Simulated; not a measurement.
**hcp Ti (0 0 1) on silicon (1 1 1), Ga on 2 of 4 substrate sites at each interface (film strained to the substrate, faces as cut)**

A periodic stack without vacuum, hcp Ti (0 0 1) on silicon (1 1 1), Ga on 2 of 4 substrate sites at each interface (film strained to the substrate, faces as cut): substrate slab Ga4Si36, film Ti28, surface cells [[0, -2], [2, -2]] and [[-3, -1], [-2, -3]], film strained by -0.5 and -0.5 %, faces Si/Si and Ti/Ti as cut (like faces can put a slab off its formula). Both silicon faces are cut through the close double layer, so each outermost Si or Ga atom has one bond to the slab beneath it, not the three of the usual (1 1 1) cut.

The start was prepared with a machine-learned potential, and the result is one local minimum, with the in-plane cell held and forces under 0.04 eV/Å; the film can end far from its bulk form.

These are PBE (plane waves to 420 eV, PAW) values and carry that method's errors. No spin–orbit coupling; the runs are not spin-polarised; PBE gaps are too small against experiment. Its k-point mesh 4×4×1, Fermi–Dirac width 0.05 eV.

* **interface area**: 51.8 Å²
* **period**: 25.96 Å
* **gaps between the outermost planes at the two interfaces**: 1.70 and 1.86 Å
* **Si–Ti contacts across the interfaces within 1.22 times the sum of covalent radii**: 15, mean 2.81 Å
* **Ga–Ti contacts across the interfaces within 1.22 times the sum of covalent radii**: 14, mean 2.85 Å

```
CELL_PARAMETERS angstrom
      7.73572    -0.00011    -0.02233
      3.86769     6.69866    -0.10352
     -0.71986     0.76310    25.95175
ATOMIC_POSITIONS crystal
  Ga 0.31005 0.03189 0.03910
  Ga 0.67545 0.20563 0.03956
  Si 0.31825 0.62855 0.03517
  Si 0.66018 0.57404 0.03701
  Si 0.26297 0.09796 0.12960
  Si 0.75323 0.10444 0.12818
  Si 0.26593 0.60107 0.12462
  Si 0.74992 0.59631 0.12464
  Si 0.92813 0.76182 0.15072
  Si 0.42954 0.76473 0.16066
  Si 0.92936 0.26373 0.15768
  Si 0.42740 0.26913 0.15916
  Si 0.94121 0.75828 0.24387
  Si 0.44203 0.75882 0.25064
  Si 0.94240 0.25980 0.24918
  Si 0.43913 0.26282 0.25018
  Si 0.61302 0.42486 0.27995
  Si 0.10870 0.42933 0.27890
  Si 0.61583 0.92303 0.27789
  Si 0.10980 0.92209 0.27826
  Si 0.62273 0.42211 0.37075
  Si 0.12183 0.42293 0.37004
  Si 0.62855 0.91536 0.36935
  Si 0.12309 0.91657 0.36998
  Si 0.29546 0.08464 0.39703
  Si 0.79205 0.08722 0.39890
  Si 0.29523 0.58220 0.40263
  Si 0.79639 0.58183 0.40273
  Si 0.31025 0.07490 0.48781
  Si 0.80316 0.08048 0.48919
  Si 0.30965 0.57463 0.49496
  Si 0.81054 0.57370 0.49498
  Si 0.97536 0.74953 0.52044
  Si 0.47711 0.74571 0.52166
  Si 0.98621 0.22982 0.52175
  Si 0.47935 0.23475 0.52444
  Ga 0.89426 0.86353 0.60703
  Ga 0.43076 0.83403 0.61095
  Si 0.05654 0.14620 0.61112
  Si 0.51678 0.15375 0.61477
  Ti 0.13939 0.80293 0.68889
  Ti 0.70702 0.91060 0.69077
  Ti 0.98767 0.49170 0.68044
  Ti 0.57490 0.62491 0.69819
  Ti 0.83267 0.20273 0.68832
  Ti 0.41660 0.36430 0.69656
  Ti 0.29249 0.08003 0.68875
  Ti 0.91324 0.96646 0.77855
  Ti 0.48945 0.09830 0.77909
  Ti 0.77877 0.67398 0.77751
  Ti 0.33734 0.81938 0.77826
  Ti 0.63344 0.38669 0.78221
  Ti 0.17996 0.54288 0.77363
  Ti 0.04880 0.25832 0.77193
  Ti 0.16523 0.76250 0.87285
  Ti 0.74639 0.90816 0.87199
  Ti 0.01085 0.47724 0.86695
  Ti 0.59321 0.63782 0.87103
  Ti 0.88227 0.18322 0.87228
  Ti 0.44303 0.33909 0.86822
  Ti 0.29893 0.05685 0.86856
  Ti 0.95369 0.93970 0.96362
  Ti 0.50692 0.09536 0.95472
  Ti 0.79719 0.67191 0.95692
  Ti 0.36848 0.81477 0.95852
  Ti 0.63783 0.39092 0.95541
  Ti 0.21693 0.50846 0.95299
  Ti 0.07238 0.23898 0.95474
```
